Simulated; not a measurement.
ZnTe under load (space group I-4m2), PBEsol with spin-orbit coupling, rigid bands. Condition of this run: biaxial stress xx = yy = -2 GPa (compression positive) (the target of the relaxation). Band gap 0.71 eV, N_c = 4.89e17 cm⁻³ and N_v = 3.61e18 cm⁻³ at 300 K, conductivity masses along z (a = (0.00, 3.14, 2.91) Å; b = (3.14, 0.00, 2.91) Å; c = (3.14, 3.14, 0.00) Å) of 0.0750 mₑ (electrons) and 0.173 mₑ (holes). Take k_BT = 0.02585 eV.

Question: Find the intrinsic carrier density and the intrinsic Fermi level.

Answer: n_i = √(N_c N_v) exp(−E_g/2k_BT) = 1.33e18 × exp(−13.73) = 1.4e12 cm⁻³. The level lies (k_BT/2) ln(N_v/N_c) = 26 meV from mid-gap (positive towards the conduction band). Each 0.1 eV added to the gap lowers n_i by a factor of 6.9.

Question: What thermal injection velocity √(2k_BT/πm) limits a ballistic channel along the direction named?

Answer: 1.96e7 cm/s for electrons and 1.29e7 cm/s for holes, a ratio of √(m_h/m_e) = 1.52, for dilute carriers.

Rigid bands with the computed gap; masses take one relaxation time for all states.
